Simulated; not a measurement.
We consider Y2N (model structure, started from the CdI2 type, P-3m1, No. 164, 3 atoms in the cell), described by r²SCAN (PAW).

Input:

Input:
```yaml
crystal:
  lattice:
    - [3.5377366709, 0.0, 0.0]
    - [-1.7688683355, 3.0637698289, 0.0]
    - [0.0, 0.0, 6.0028614746]
  atoms:
    - { symbol: N, position: [0.0, 0.0, 0.0] }
    - { symbol: Y, position: [0.3333333333, 0.6666666667, 0.2227721447] }
    - { symbol: Y, position: [0.6666666667, 0.3333333333, 0.7772278553] }
basis:
  ecutwfc: 560
  ecutrho_ratio: 4
  xc_grid: 3
kpoints:
  mp_grid: { grid: [18, 18, 10] }
hamiltonian:
  xc: r2scan
  dispersion: none
  pseudopotentials: { kind: paw }
scf:
  occupations: { method: fermi_dirac, width: 0.05 }
output:
  forces: true
  stress: true
  eigenvalues: true
relax:
  f_tol: 0.004
  escape_saddle: false
  max_steps: 80
  cell: { stress_tol: 0.02, fix: [volume] }
```

From the output:

```
Relaxation: its limit of steps is 80 (relax.max_steps)
Crystal: 3 atoms, lattice volume = 65.064 Å³
Basis set: ecut = 560 eV, 1955 PW (Γ), exchange–correlation on 90×90×144 points (27 copies of the dense FFT grid, shifted against one another)
Bands: 18, of which v1, the nominal top of the filled ones, is band 14 counted from 1 (13 counted from 0)
Symmetry: 12 space group operations
Space group: P-3m1 (ITA 164), of the structure as read, at distance tolerance 4.0e-5 Å
k-points: 330 of 3240
Functional: x = r2scan, c = r2scan; τ floored in thin density (d = 2e-4 eV/Å³)
SCF iter   1: F=—  HF=-8107.759899 eV  |F-HF|=—  |Δ(HF+E_count)|=         —  Δρ=6.52e-3  dr2=2.85e-2  dr2_τ=7.26e-2
SCF iter   2: F=—  HF=-8107.848387 eV  |F-HF|=—  |Δ(HF+E_count)|=   8.85e-2  Δρ=4.36e-3  dr2=1.36e-2  dr2_τ=1.88e-4
  ...
SCF 1 converged in 8 iterations: F = -8107.848229 eV  dr2 = 1.36e-8
Crystal: 3 atoms, lattice volume = 65.064 Å³
Initial density: handed on by an earlier stage of this run
SCF 2 converged in 7 iterations: F = -8107.836940 eV  dr2 = 8.47e-8
Crystal: 3 atoms, lattice volume = 65.064 Å³
SCF 3 converged in 11 iterations: F = -8107.849577 eV  dr2 = 2.81e-13
Crystal: 3 atoms, lattice volume = 65.064 Å³
SCF 4 converged in 5 iterations: F = -8107.849590 eV  dr2 = 4.26e-9
Crystal: 3 atoms, lattice volume = 65.064 Å³
SCF 5 converged in 4 iterations: F = -8107.849597 eV  dr2 = 5.42e-9
Crystal: 3 atoms, lattice volume = 65.064 Å³
SCF iter   5: F=—  HF=-8107.849598 eV  |F-HF|=—  |Δ(HF+E_count)|=  6.37e-12  Δρ=1.34e-7  dr2=1.33e-11  dr2_τ=1.82e-12
SCF iter   6: F=-8107.849598 eV  HF=-8107.849598 eV  |F-HF|=9.09e-13  |Δ(HF+E_count)|=  5.46e-12  Δρ=3.17e-8  dr2=7.17e-13  dr2_τ=2.80e-14
SCF 6 converged in 6 iterations: F = -8107.849598 eV  dr2 = 7.17e-13
SCF converged after 6 iterations
Free energy (F): -8107.849598 eV
Internal energy: -8107.823860 eV  (E = F + TS)
E sigma→0 (E₀):  -8107.836729 eV
Fermi energy:    10.666363 eV
--- Forces (eV/Å), atoms counted from 1 ---
  atom   1  N      0.00000000    -0.00000000     0.00000000
  atom   2  Y     -0.00000000    -0.00000000    -0.00001838
  atom   3  Y      0.00000000     0.00000000     0.00001838
--- Stress (GPa, compression-positive) ---
       -1.482763       0.000000      -0.000000
        0.000000      -1.482763      -0.000000
       -0.000000      -0.000000      -1.480679
  P = ⅓ Tr σ = -1.4821 GPa (-14.821 kbar)
```

The cell is one volume of an energy–volume scan, off the minimum.

The PAW data were made under PBE.

Note: the relaxation could raise the start's symmetry but not lower it, so the cell can be a saddle point.

A model structure was made by putting elements into a prototype or built by hand; it is no filed structure, need not be a known phase, and can be a saddle point held by its symmetry.

The program is a first-principles code.
